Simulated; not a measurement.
OH on the 1x1 (0001) surface of hcp Ru, one in a 1x1 cell, energies for each (6.4 Å²). Energies are against H2O(g) − ½ H2(g), without zero-point or thermal terms; each row is named by its start.

These are PBE (plane waves to 420 eV, PAW) values and carry that method's errors.

Set-up: 6 atoms, 6.3 Å thick at the start under the adsorbate (thin: gaps and levels are the slab's own); mesh 12x12x1; 0.1 eV smearing; dipole correction on; 2 atoms held, the rest relaxed; each run with such symmetry as its start has; spin where the adsorbate may keep a moment, no spin-orbit, no U, no dispersion correction.

A negative adsorption energy means that the adsorbate is more stable on the surface than in its reference. Starts that drift may end in the same place. Heights count from the host atoms within 0.3 Å of the top one.

```tsv
starting site	E_ads (eV)	height (Å)	nearest host atom (Å)	bonded to	Δ work function (eV)	lateral drift (Å)	moment (μB)
top Ru	0.07	1.92	Ru 1.92	Ru	0.70	0.1	0.0
hollow Ru-Ru-Ru	0.17	1.64	Ru 2.14	2 Ru	-0.68	0.6	–
hollow Ru-Ru-Ru over Ru at depth 2.1 Å	0.16	1.65	Ru 2.14	2 Ru	-0.75	0.8	–
bridge Ru-Ru (span 2.7 Å)	0.17	1.65	Ru 2.14	2 Ru	-0.67	0.2	–
```
